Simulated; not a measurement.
A 97-atom cell of Y interstitial in monoclinic ZrO2, charge +3, off equilibrium (a step of a relaxation). Calculation: PBE, PAW (plane waves to 420 eV). 2×2×2 shifted k-points, no spin polarisation. The relaxation began from host sites, with small random moves. Other starts of this defect can end lower.

```
97
Lattice="10.379 0.000 -0.006 0.000 10.484 0.000 -1.801 0.000 10.606" Properties=species:S:1:pos:R:3 pbc="T T T"
Zr     1.196     0.258     1.087
Zr     0.776     2.373     3.820
Zr     3.451     2.812     1.538
Zr     3.053     5.010     4.193
O     -0.424     0.915     4.515
O      0.019     1.758     1.821
O      1.470     3.899     5.169
O      1.861     3.973     2.489
O      2.431     1.261     2.758
O      2.805     1.315     0.175
O      4.259     3.532     3.448
O      4.721     4.339     0.794
Zr     0.339     0.235     6.422
Zr    -0.141     2.355     9.102
Zr     2.595     2.857     6.832
Zr     2.144     5.008     9.497
O     -1.373     0.887     9.843
O     -0.886     1.708     7.164
O      0.606     3.923    10.505
O      1.020     3.971     7.826
O      1.475     1.266     8.082
O      1.933     1.345     5.437
O      3.364     3.534     8.738
O      3.817     4.324     6.090
Zr     1.278     5.506     1.146
Zr     0.786     7.638     3.759
Zr     3.504     8.096     1.531
Zr     3.039    10.252     4.185
O     -0.432     6.160     4.506
O      0.019     6.953     1.848
O      1.457     9.130     5.172
O      1.907     9.216     2.521
O      2.384     6.517     2.774
O      2.833     6.594     0.128
O      4.258     8.775     3.442
O      4.715     9.569     0.784
Zr     0.347     5.478     6.418
Zr    -0.111     7.636     9.059
Zr     2.598     8.094     6.847
Zr     2.148    10.263     9.492
O     -1.287     6.110     9.821
O     -0.870     6.953     7.161
O      0.558     9.130    10.476
O      1.010     9.212     7.815
O      1.483     6.511     8.080
O      1.918     6.588     5.430
O      3.358     8.776     8.745
O      3.820     9.573     6.087
Zr     6.429     0.237     1.114
Zr     5.984     2.399     3.758
Zr     8.702     2.896     1.496
Zr     8.240     5.004     4.186
O      4.766     0.916     4.500
O      5.206     1.718     1.855
O      6.657     3.890     5.171
O      7.098     3.975     2.515
O      7.564     1.267     2.780
O      8.043     1.293     0.114
O      9.457     3.477     3.415
O      9.860     4.303     0.813
Zr     5.533     0.238     6.416
Zr     5.075     2.391     9.058
Zr     7.785     2.856     6.842
Zr     7.282     5.002     9.463
O      3.868     0.915     9.804
O      4.320     1.711     7.157
O      5.691     3.902    10.470
O      6.196     3.968     7.827
O      6.658     1.274     8.084
O      7.123     1.349     5.433
O      8.584     3.584     8.736
O      9.004     4.340     6.092
Zr     6.432     5.478     1.104
Zr     5.988     7.627     3.763
Zr     8.693     8.088     1.537
Zr     8.235    10.259     4.191
O      4.766     6.147     4.510
O      5.205     6.958     1.857
O      6.649     9.132     5.175
O      7.100     9.201     2.511
O      7.567     6.520     2.768
O      8.011     6.586     0.132
O      9.463     8.767     3.438
O      9.915     9.570     0.787
Zr     5.534     5.478     6.407
Zr     5.085     7.626     9.067
Zr     7.788     8.091     6.844
Zr     7.339    10.254     9.478
O      3.854     6.150     9.813
O      4.314     6.956     7.149
O      5.758     9.133    10.468
O      6.205     9.202     7.815
O      6.674     6.519     8.076
O      7.112     6.596     5.427
O      8.563     8.775     8.738
O      9.002     9.580     6.096
Y      0.843     2.977     0.702
```

Q: Which atoms (counted from 1) feel the largest forces, and how much energy is released by the end of this relaxation?

A: 
```json
[
 {"atom": "Zr51", "Fx": "-10.09", "Fy": "-1.96", "Fz": "3.15", "size (eV/Å)": "10.75"},
 {"atom": "Zr14", "Fx": "3.45", "Fy": "-1.85", "Fz": "-9.16", "size (eV/Å)": "9.96"},
 {"atom": "Zr25", "Fx": "1.33", "Fy": "8.32", "Fz": "0.47", "size (eV/Å)": "8.44"},
 {"atom": "Zr1", "Fx": "1.99", "Fy": "-7.63", "Fz": "1.57", "size (eV/Å)": "8.04"},
 {"atom": "Zr3", "Fx": "7.02", "Fy": "-0.01", "Fz": "2.18", "size (eV/Å)": "7.35"},
 {"atom": "O6", "Fx": "-2.21", "Fy": "-3.85", "Fz": "3.88", "size (eV/Å)": "5.90"}
]
```
Relaxation lowers the energy by 8.77 eV.
